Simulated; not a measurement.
We look at the energy of configuration A over configuration B. The value is E(A) − E(B).

Cell A: a slab of composition Al16H3N16O, AlN stacked as in wurtzite (0001) on the in-plane lattice of the zinc blende crystal's (111) plane, 36 atoms, hexagonal cell of 6.23 Å (33.6 Å²), symmetry Cm within 0.02 Å, 10.3 Å thick under 15 Å of vacuum, in-plane vectors held at the crystal's; planes from bottom to top: H3 | N4 | Al4 | N4 | Al4 | N4 | Al4 | N3 | Al4N | O, its two faces unlike (dipole correction applied); foreign atoms: three times H bound to 1 N at 1.03 Å; O bound to 3 Al at 1.92 Å; spin state with PBE: net moment 1.0 μB a cell, k-point mesh 4×4×1.
```xyz
36
Lattice="6.2270 0.0000 0.0000 3.1135 5.3927 0.0000 0.0000 0.0000 25.6041" Properties=species:S:1:pos:R:3 pbc="T T T"
N     -0.0025    -0.0014     8.9760
Al     1.5604     0.9009     9.5775
N      1.5561     2.6962     8.9553
Al     3.1717     3.5543     9.5427
N      3.1130    -0.0005     8.9553
Al     4.6639     0.9696     9.5427
N      4.6670     2.6945     8.9669
Al     6.1651     3.5594     9.5278
N      1.5631     0.9024    11.4511
Al    -0.0101    -0.0058    12.0564
N      3.0986     3.5919    11.4522
Al     1.5419     2.7129    12.0968
N      4.6600     0.8875    11.4522
Al     3.1205    -0.0211    12.0968
N      6.2392     3.6022    11.4320
Al     4.6817     2.7030    12.0541
N      0.0023     0.0013    13.9223
Al     1.5449     0.8919    14.5646
N      1.5333     2.7080    13.9994
Al     3.1179     3.6069    14.5529
N      3.1119    -0.0262    13.9994
Al     4.6826     0.8967    14.5529
N      4.6946     2.7104    13.9774
Al     6.2238     3.5933    14.7365
N      1.5199     0.8775    16.4260
Al    -0.0021    -0.0012    17.0471
N      3.1170     3.6374    16.4155
Al     1.7320     2.5992    17.1949
N      4.7086     0.8807    16.4155
Al     3.1169     0.2003    17.1949
N      6.2283     3.5959    16.8757
Al     4.4999     2.5980    17.1949
H      0.0106     0.0061     7.9479
H      1.5652     2.6766     7.9277
H      3.1006     0.0172     7.9277
O      3.1180     1.8002    18.2606
```

Cell B: a slab of composition Al16H3N16O, AlN stacked as in wurtzite (0001) on the in-plane lattice of the zinc blende crystal's (111) plane, 36 atoms, hexagonal cell of 6.23 Å (33.6 Å²), symmetry P3m1 within 0.02 Å, 10.3 Å thick under 17 Å of vacuum, in-plane vectors held at the crystal's; planes from bottom to top: H3 | N4 | Al4 | N4 | Al4 | N4 | Al4 | N3 | Al4N | O, its two faces unlike (dipole correction applied); foreign atoms: three times H bound to 1 N at 1.03 Å; O bound to 3 Al at 1.92 Å; spin state with PBE: net moment 1.0 μB a cell, k-point mesh 4×4×1.
```xyz
36
Lattice="6.2270 0.0000 0.0000 3.1135 5.3927 0.0000 0.0000 0.0000 26.9548" Properties=species:S:1:pos:R:3 pbc="T T T"
N      0.0406     0.0234     8.9936
Al     1.5999     0.9237     9.6020
N      1.5999     2.7242     8.9936
Al     3.2101     3.5893     9.5851
N      3.1592     0.0234     8.9936
Al     4.7134     0.9854     9.5851
N      4.7134     2.7213     9.0413
Al     6.2168     3.5892     9.5851
N      1.6000     0.9238    11.4708
Al     0.0477     0.0275    12.1367
N      3.1337     3.6335    11.4922
Al     1.6000     2.7163    12.1366
N      4.7136     0.8971    11.4922
Al     3.1524     0.0275    12.1366
N      6.2934     3.6335    11.4922
Al     4.7135     2.7214    12.0476
N      0.0692     0.0400    14.0381
Al     1.6002     0.9239    14.7856
N      1.6001     2.6915    14.0378
Al     3.1729     3.6108    14.5899
N      3.1309     0.0400    14.0378
Al     4.7135     0.9425    14.5899
N      4.7135     2.7213    13.9357
Al     6.2540     3.6108    14.5894
N      1.5995     0.9234    16.9140
Al    -0.1301    -0.0751    17.2280
N      3.1950     3.5980    16.4536
Al     1.5998     2.9217    17.2278
N      4.7135     0.9680    16.4536
Al     3.3301    -0.0754    17.2278
N      6.2321     3.5981    16.4526
Al     4.7139     2.7216    17.0852
H      0.0471     0.0272     7.9659
H      1.6002     2.7168     7.9659
H      3.1529     0.0274     7.9659
O     -1.5135    -0.8738    18.2920
```

Plane-wave PAW calculations with the program, its default PAW set, cutoff 420 eV, 500 eV for r2SCAN. The structures are at rest with PBE, within the held lattices; other levels are single points on them. HSE06 runs on coarser k-point meshes, mended by the PBE difference between the two meshes. Neutral cells; Fermi-Dirac smearing of at most 0.05 eV in the solids, energies taken to zero width. The lattices are those relaxed with PBE or held as stated, so at other levels the solids can be strained, which adds to the spread. Larger cells are relaxed from a start prepared with the learned potential CHGNet, on a coarser mesh till forces fall under 0.03 eV/Å, which some starts already meet. A dispersion term (D3(BJ), or D4 for r2SCAN) was computed beside these levels and is taken off wherever the name lacks it. Nuclei at rest; no vibrational terms. The structures are the rest points that the relaxations reached, not proven lowest. Spin states are those reached from the starting moments, not proven ground states. Values are for these cell sizes. Cell A has symmetry Cm within 0.02 Å and got no random move, so less symmetric positions, which may lie lower, weren't tried. Cell B has symmetry P3m1 within 0.02 Å and got no random move, so less symmetric positions, which may lie lower, weren't tried.

Levels: PBE, PBEsol, RPBE, r2SCAN, HSE06, HSE06+D3(BJ).

Task: Do the levels agree on which is lower?

Result: too close to call: PBE (0.03), PBEsol (0.03), RPBE (0.03), r2SCAN (0.04), HSE06 (0.04), HSE06+D3(BJ) (0.04) (values in eV; within 0.05 eV of zero counts as too close to call). The levels shown span only 0.01 eV, too little to tell them apart.
